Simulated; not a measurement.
The reference is BeSe in the zinc blende structure (space group F-43m, No. 216; a = 5.1289 Å). Axes: x, y, z lie along the cube axes.

Structures relaxed with PBEsol, PAW, 420 eV (without spin-orbit coupling).

Base:

Simulated powder pattern, Cu Kα1, λ = 1.54056 Å (kinematic, ideal powder, no thermal factors, no anomalous dispersion; the 10 strongest lines at most, above 2 %, up to 2θ = 90°):

```json
[
 {"2θ (°)": "30.16", "I/Imax (%)": "100", "hkl": "(111)"},
 {"2θ (°)": "34.96", "I/Imax (%)": "42", "hkl": "(200)"},
 {"2θ (°)": "50.27", "I/Imax (%)": "40", "hkl": "(220)"},
 {"2θ (°)": "59.75", "I/Imax (%)": "41", "hkl": "(311)"},
 {"2θ (°)": "62.70", "I/Imax (%)": "10", "hkl": "(222)"},
 {"2θ (°)": "73.85", "I/Imax (%)": "6.4", "hkl": "(400)"},
 {"2θ (°)": "81.78", "I/Imax (%)": "17", "hkl": "(331)"},
 {"2θ (°)": "84.39", "I/Imax (%)": "13", "hkl": "(420)"}
]
```

Modification: the cell is stretched by 1.00 % along z with no lateral relaxation; the atoms relax in the strained cell.

After the change:

Simulated powder pattern, Cu Kα1, λ = 1.54056 Å (kinematic, ideal powder, no thermal factors, no anomalous dispersion; the 10 strongest lines at most, above 2 %, up to 2θ = 90°):

| 2θ (°) | d (Å) | I/Imax (%) | hkl |
|---|---|---|---|
| 30.05 | 2.971 | 100 | (111) |
| 34.60 | 2.590 | 14 | (020) |
| 34.96 | 2.564 | 28 | (200) |
| 50.01 | 1.822 | 27 | (220) |
| 50.27 | 1.813 | 13 | (202) |
| 59.22 | 1.559 | 14 | (131) |
| 59.69 | 1.548 | 27 | (311) |
| 62.47 | 1.485 | 10 | (222) |
| 81.32 | 1.182 | 11 | (331) |
| 81.73 | 1.177 | 5.6 | (313) |

The indices refer to the base's conventional cell; one index is shown for lines that coincide. The space group is now I-4m2 (No. 119).

No phonon test of stability was made.
